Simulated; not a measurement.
# Ta(As,P): Ta$_{8}$AsP$_{7}$

A 16-atom cell of Ta(As,P) started in the NbAs type structure, site fractions As 0.125, P 0.875, short-range order -0.14 in the first shell of the mixed sites (0 is random, a negative value favours unlike neighbours), space group P1 at the end.

The mixing enthalpy is taken against the end members in the NbAs type type (which need not be the stable form of TaAs and TaP), relaxed in the same cell and mesh.

Method: PBE (plane waves to 420 eV, PAW). Spin–orbit coupling is left out; the runs are not spin-polarised. Its k-point mesh 5×5×5, Fermi–Dirac width 0.05 eV.

| Item | Value |
|---|---|
| volume per atom | 16.09 Å³ |
| P–Ta bonds | 2.545 Å on average, from 2.517 to 2.562 (42) |
| As–Ta bonds | 2.594 Å on average, from 2.588 to 2.597 (6) |
| mixing enthalpy per site of the mixed sublattice | 9 meV |
| departure of the mean lattice parameter from Vegard's line | under 0.15 %, inside the noise of the relaxations |

```
CELL_PARAMETERS angstrom
      1.67316    -1.67866    -5.72817
     -6.69364     0.00006    -0.00031
     -0.00006     6.71581    -0.00035
ATOMIC_POSITIONS crystal
  Ta 0.99824 0.25356 0.74476
  Ta 0.99854 0.74565 0.74476
  Ta 0.99761 0.25336 0.25428
  Ta 0.99730 0.74537 0.25421
  Ta 0.50577 0.12589 0.87201
  Ta 0.50006 0.62557 0.87597
  Ta 0.50471 0.12569 0.38051
  Ta 0.49898 0.62522 0.37374
  P  0.16713 0.04173 0.54184
  P  0.16849 0.54219 0.54213
  As 0.16544 0.04125 0.04135
  P  0.16295 0.54084 0.04074
  P  0.66315 0.41551 0.16616
  P  0.66688 0.91698 0.16715
  P  0.66444 0.41799 0.66574
  P  0.66829 0.91520 0.66663
```
